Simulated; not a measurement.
Consider a periodic stack without vacuum, hcp Ti (1 1 0) on kappa Ga2O3 (0 1 0) (film strained to the substrate, started from cuts of the bulks and a machine-learned relaxation; slabs Ga32O48 and Ti28, which can lie off the formulas): substrate slab Ga32O48, film Ti28, surface cells [[0, 1], [-1, 0]] and [[2, 0], [0, 1]], film strained by +0.6 and +1.2 %, outermost planes GaO/GaO and Ti/Ti as cut, which need not be the usual terminations and can put a slab off its formula. Its start:

```
CELL_PARAMETERS angstrom
      9.41588     0.00000    -0.00157
      0.00000     5.11790     0.03841
      3.91891     2.36139    28.67639
ATOMIC_POSITIONS crystal
  Ga 0.90142 0.08343 0.22784
  Ga 0.96804 0.64106 0.09710
  Ga 0.98885 0.15811 0.03312
  Ga 0.86615 0.56666 0.28743
  O  0.75395 0.91386 0.28968
  O  0.94248 0.66847 0.95817
  O  0.76186 0.37939 0.23992
  O  0.85235 0.94052 0.07812
  O  0.78451 0.93794 0.18381
  O  0.79773 0.46287 0.13267
  Ga 0.75567 0.11249 0.12638
  Ga 0.71624 0.59521 0.18863
  Ga 0.59270 0.17630 0.28316
  Ga 0.59402 0.82778 0.01436
  O  0.58413 0.20269 0.02645
  O  0.50479 0.51111 0.29183
  O  0.55156 0.09962 0.13114
  O  0.51679 0.58139 0.18774
  O  0.49348 0.04295 0.23677
  O  0.54173 0.65409 0.07665
  Ga 0.46285 0.30824 0.08098
  Ga 0.40124 0.71058 0.25077
  Ga 0.41056 0.23901 0.18834
  Ga 0.42696 0.77437 0.13095
  O  0.32376 0.42750 0.13522
  O  0.28912 0.92687 0.17808
  O  0.31903 0.02555 0.08302
  O  0.26650 0.43160 0.23405
  O  0.35817 0.53360 0.93014
  O  0.23933 0.85635 0.29034
  Ga 0.17784 0.20135 0.28459
  Ga 0.29237 0.98800 0.01818
  Ga 0.15688 0.13710 0.13207
  Ga 0.12386 0.61716 0.19391
  O  0.04595 0.28211 0.18527
  O  0.07180 0.79194 0.13841
  O  0.97926 0.23191 0.28679
  O  0.09905 0.79913 0.03322
  O  0.06319 0.32379 0.08323
  O  0.99393 0.75697 0.23974
  Ga 0.78830 0.90975 0.53166
  Ga 0.83118 0.49747 0.40215
  Ga 0.84451 0.03972 0.34165
  Ga 0.75652 0.37459 0.60181
  O  0.56207 0.76098 0.68449
  O  0.73045 0.38531 0.33808
  O  0.63691 0.19494 0.54951
  O  0.70016 0.80178 0.38889
  O  0.65096 0.77796 0.49442
  O  0.67365 0.30794 0.44441
  Ga 0.61018 0.97023 0.43945
  Ga 0.59182 0.42967 0.50070
  Ga 0.47217 0.00888 0.59316
  Ga 0.56344 0.64009 0.34732
  O  0.48686 0.98695 0.33817
  O  0.35178 0.41579 0.60628
  O  0.40985 0.95226 0.44112
  O  0.39262 0.41918 0.49856
  O  0.36675 0.90128 0.54654
  O  0.42605 0.46247 0.39368
  Ga 0.34736 0.14232 0.37938
  Ga 0.25672 0.57772 0.55211
  Ga 0.27279 0.08808 0.49952
  Ga 0.30316 0.60845 0.44274
  O  0.17283 0.28395 0.45207
  O  0.16946 0.74146 0.49556
  O  0.19807 0.84759 0.39594
  O  0.13306 0.26482 0.54766
  O  0.21850 0.33037 0.33979
  O  0.11185 0.70539 0.60365
  Ga 0.06043 0.07053 0.60976
  Ga 0.15222 0.66949 0.34527
  Ga 0.02245 0.99272 0.43589
  Ga 0.00578 0.44453 0.49860
  O  0.92111 0.11320 0.49091
  O  0.93848 0.64839 0.44507
  O  0.84956 0.01453 0.59298
  O  0.95498 0.70107 0.34318
  O  0.93021 0.17990 0.39000
  O  0.86440 0.57023 0.54670
  Ti 0.17423 0.48170 0.65133
  Ti 0.49308 0.47158 0.64655
  Ti 0.76633 0.80467 0.64877
  Ti 0.36009 0.87940 0.68272
  Ti 0.07349 0.96296 0.70169
  Ti 0.59804 0.09554 0.71083
  Ti 0.86014 0.32086 0.69037
  Ti 0.30560 0.29043 0.73300
  Ti 0.04671 0.46892 0.74980
  Ti 0.55593 0.55922 0.74696
  Ti 0.81865 0.79351 0.74646
  Ti 0.28097 0.74828 0.77925
  Ti 0.02153 0.96391 0.80122
  Ti 0.51975 0.95505 0.81641
  Ti 0.76774 0.27023 0.79245
  Ti 0.26575 0.21758 0.82961
  Ti 0.99968 0.43121 0.84985
  Ti 0.50549 0.40173 0.87502
  Ti 0.75319 0.72487 0.84596
  Ti 0.26477 0.70257 0.87689
  Ti 0.00977 0.88529 0.89738
  Ti 0.47812 0.85972 0.92711
  Ti 0.72557 0.18613 0.89769
  Ti 0.24270 0.19069 0.92982
  Ti 0.95164 0.30069 0.94711
  Ti 0.49462 0.34106 0.97501
  Ti 0.75148 0.68133 0.94030
  Ti 0.15357 0.63363 0.97613
```

The start was prepared with a machine-learned potential, and the result is one local minimum, with the in-plane cell held and forces under 0.04 eV/Å; the film can end far from its bulk form.

These are PBE (plane waves to 420 eV, PAW) values and carry that method's errors. Scalar-relativistic, without spin–orbit coupling; the runs are not spin-polarised; PBE gaps are too small against experiment. Its k-point mesh 3×5×1, Fermi–Dirac width 0.05 eV.

Problem. Predict the relaxed interface.

Solution. 
```
Quantity                                                                                     Result
--------------------------------------------------------------------------------  -----------------
interface area                                                                              48.2 Å²
period                                                                                      28.77 Å
heights between the nearest atoms of the two slabs at the two interfaces          -1.09 and -1.95 Å
Ga–Ti contacts across the interfaces within 1.22 times the sum of covalent radii    27, mean 3.02 Å
O–Ti contacts across the interfaces within 1.22 times the sum of covalent radii     20, mean 2.00 Å
```

The heights are taken along the stacking direction between the outermost atoms of the facing slabs. Negative values mean that the slabs interpenetrate: some atoms of one lie beyond the outermost atoms of the other.
